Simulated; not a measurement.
Functionals compared on OH on the 1x1 (101) surface of anatase TiO2 (cut with top plane O), one in a 2x1 cell, started at the site 'hollow O-O-O over O at depth 4.4 Å', in the program (plane waves, PAW). The structure was relaxed with PBE; the other rows are single points on it, each with its references at the same level. Cutoff 420 eV (500 eV for r2SCAN). The points keep PBE's geometry, so the relaxation of a polaron and the settling of charge on one site are left out.

Slab: 38 atoms, 9.4 Å thick at the start under the adsorbate (thin: gaps and levels are the slab's own); k 3x4x1, smearing 0.01 eV, dipole-corrected; 14 atoms held, the rest relaxed; no symmetry held; spin-polarised, ending with about 1.0 μB a cell; orders that need a larger cell were not tried, no spin-orbit, no U, no dispersion correction. At the end it is bonded to Ti. In PBE this state lies 0.06 eV over the lowest of the starts that converged ('top O #2'). These notes are the PBE run's. r2SCAN: The program's check for a lower electronic state was not made. Adsorption energies are against H2O(g) − ½ H2(g). A negative adsorption energy means that the adsorbate is more stable on the surface than in its reference.

```tsv
functional	adsorption energy (eV)	gap of the slab on its k-mesh (eV)	highest filled level below the top vacuum level (eV)	magnetic moment of the cell (μB)	rough cost of the single point
PBE	2.35	0.79	7.14	1.00	–
RPBE	2.46	0.82	7.02	1.00	around 6 core-minutes (rough)
r2SCAN	2.17	1.37	7.30	1.00	around 10 core-minutes (rough)
```

The program is a first-principles code.
